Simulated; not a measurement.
Start of a relaxation of Pt-slab on TaC(111), Ta-ended-slab (a run towards one local minimum of the spacing) (the planes next to the gap being Ta below and Pt above; layers strained to one cell):

```xyz
37
Lattice="5.3636 0.0000 0.0000 -2.6818 4.6450 0.0000 0.0000 0.0000 35.1310" Properties=species:S:1:pos:R:3 pbc="T T T"
Ta     0.8939     1.5483     9.0000
Ta     0.8939     4.6450     9.0000
Ta    -1.7878     3.0966     9.0000
C     -0.8939     4.6450    10.2875
C      1.7878     3.0966    10.2875
C     -0.8939     1.5483    10.2875
Ta     0.0000     0.0000    11.5750
Ta     0.0000     3.0966    11.5750
Ta     2.6818     1.5483    11.5750
C      0.8939     1.5483    12.8625
C      0.8939     4.6450    12.8625
C     -1.7878     3.0966    12.8625
Ta    -0.8939     4.6450    14.1500
Ta     1.7878     3.0966    14.1500
Ta    -0.8939     1.5483    14.1500
C      0.0000     0.0000    15.4375
C      0.0000     3.0966    15.4375
C      2.6818     1.5483    15.4375
Ta     0.8939     1.5483    16.7250
Ta     0.8939     4.6450    16.7250
Ta    -1.7878     3.0966    16.7250
Pt     0.0000     1.5483    19.3241
Pt    -1.3409     3.8708    19.3241
Pt     2.6818     1.5483    19.3241
Pt     1.3409     3.8708    19.3241
Pt     0.0000     0.0000    21.5931
Pt    -1.3409     2.3225    21.5931
Pt     2.6818     0.0000    21.5931
Pt     1.3409     2.3225    21.5931
Pt     4.0227     0.7742    23.8621
Pt     2.6818     3.0966    23.8621
Pt     1.3409     0.7742    23.8621
Pt     0.0000     3.0966    23.8621
Pt     0.0000     1.5483    26.1311
Pt    -1.3409     3.8708    26.1311
Pt     2.6818     1.5483    26.1311
Pt     1.3409     3.8708    26.1311
```

Computed with PBE+D3(BJ) (plane waves to 420 eV, PAW). No spin–orbit coupling; the runs are not spin-polarised. Its k-point mesh 7×7×1, Fermi–Dirac width 0.05 eV. A dipole correction is on.

Held fixed: the whole cell; x and y of atoms 30, 31, 32, 33, 34, 35, 36, 37 are held; free forces relaxed under 0.02 eV/Å.

Problem. What does it relax into, and how much energy is released?

Solution. The energy falls by 2.104 eV, and the end has space group P3, which the start had and the run cannot lower; the largest move of an atom within the cell is 0.370 Å (Pt24).

```xyz
37
Lattice="5.3636 0.0000 0.0000 -2.6818 4.6450 0.0000 0.0000 0.0000 35.1310" Properties=species:S:1:pos:R:3 pbc="T T T"
Ta     0.8954     1.5485     9.0950
Ta     0.8930     4.6462     9.0950
Ta    -1.7884     3.0953     9.0950
C     -0.8938     4.6454    10.2686
C      1.7881     3.0963    10.2686
C     -0.8944     1.5483    10.2686
Ta     0.0000     0.0000    11.5744
Ta     0.0000     3.0966    11.5750
Ta     2.6818     1.5483    11.5824
C      0.8959     1.5483    12.9038
C      0.8929     4.6467    12.9038
C     -1.7888     3.0949    12.9038
Ta    -0.8997     4.6381    14.2349
Ta     1.7848     3.1051    14.2349
Ta    -0.8851     1.5468    14.2349
C      0.0000     0.0000    15.5532
C      0.0000     3.0966    15.5603
C      2.6818     1.5483    15.4667
Ta     0.9361     1.5432    16.7369
Ta     0.8773     4.6841    16.7369
Ta    -1.8134     3.0627    16.7369
Pt    -0.0606     1.5487    19.0908
Pt    -1.3103     3.9231    19.0908
Pt     2.6818     1.5483    18.9545
Pt     1.3709     3.8181    19.0908
Pt     0.0000     0.0000    21.5051
Pt    -1.3501     2.3294    21.4879
Pt     2.6924     0.0045    21.4879
Pt     1.3395     2.3111    21.4879
Pt     4.0227     0.7742    23.8683
Pt     2.6818     3.0966    23.8683
Pt     1.3409     0.7742    23.8683
Pt     0.0000     3.0966    23.8650
Pt     0.0000     1.5483    26.2673
Pt    -1.3409     3.8708    26.2673
Pt     2.6818     1.5483    26.2576
Pt     1.3409     3.8708    26.2673
```
